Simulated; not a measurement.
BaHfO3 (Pm-3m, No. 221, 5 atoms in the cell; start mp-998552) was calculated with dielectric-dependent PBEsol hybrid (PAW).

Settings: plane-wave cutoff 460 eV, 6×6×6 k mesh, Fermi–Dirac smearing 0.01 eV, exact-exchange fraction 0.210 as found, scalar-relativistic PAW data made under PBE.

Cell (relaxed with PBEsol):

```xyz
5
Lattice="4.1577 0.0000 0.0000 0.0000 4.1577 0.0000 0.0000 0.0000 4.1577" Properties=species:S:1:pos:R:3 pbc="T T T"
Ba     2.0788     2.0788     4.1492
Hf     0.0000     0.0000     2.0705
O      0.0000     2.0788     2.0707
O      2.0788     0.0000     2.0707
O      0.0000     0.0000     4.1495
```

Task: What does this level give for the band gap and smallest direct gap on the k points sampled?

Result: 
- band gap: 5.49 eV (on the SCF k mesh)
- smallest direct gap on the k points sampled: 5.62 eV

Note: cell and atoms aren't relaxed at this level (pressure -1.7 GPa).

Spin–orbit coupling is not included.

Computing time: very roughly 10 core-minutes.

A start named mp-… is a Materials Project structure, which need not be a measured phase.
